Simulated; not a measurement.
## Molecules adsorbed on beta-cristobalite SiO2(111) with single silanols

The slab is beta-cristobalite SiO2(111) with single silanols, 2x2 cell, lowest Si atoms H-capped and held; cell 10.3 x 10.3 Å at 60°; in-plane lattice constant set by hand; about 7 Å thick over the host's atoms, 24 atoms held. These are PBE-D3(BJ) (plane waves to 420 eV, PAW) values and carry that method's errors. Energies are static, against the free molecule and the relaxed surface, one molecule a surface cell, each from one prepared geometry; negative means bound. Cells are small and meshes coarse, so shifts of a tenth of an eV are possible. Spin was allowed only where an open shell was expected (on metallic slabs mostly not); no spin-orbit coupling or Hubbard U.

```
molecule  D3 part (eV)  adsorption energy (eV)
--------  ------------  ----------------------
HBr              -0.20                   -0.57
Si2Cl6           -0.44                   -0.47
GeCl4            -0.32                   -0.31
ZrCl4            -0.54                   -0.96
AlH3             -0.24                   -1.36
SnMe4            -0.44                   -0.54
BF3              -0.21                       ?
```

Question: Fit the adsorption energy against its dispersion part for the complete rows, predict the missing entry, and say how much of the binding the dispersion term explains on this surface.

Answer: Means: D3 part -0.363, adsorption energy -0.702 eV; sum of products of deviations -0.0272, sum of squared deviations of the D3 part 0.0867; slope -0.31, intercept -0.82 eV, scatter 0.35 eV (root mean square). Prediction: -0.31 x (-0.21) + (-0.82) = -0.75 eV; computed: -0.63 eV, a miss of 0.12 eV. The scatter is nearly the spread of the energies (0.35 eV), so the dispersion part explains little of the differences here.

Here SnMe4 is tetramethyltin; AlH3 is the monomer. The cristobalite slab is an idealised model of a hydroxylated silica surface, not a relaxed bulk phase.
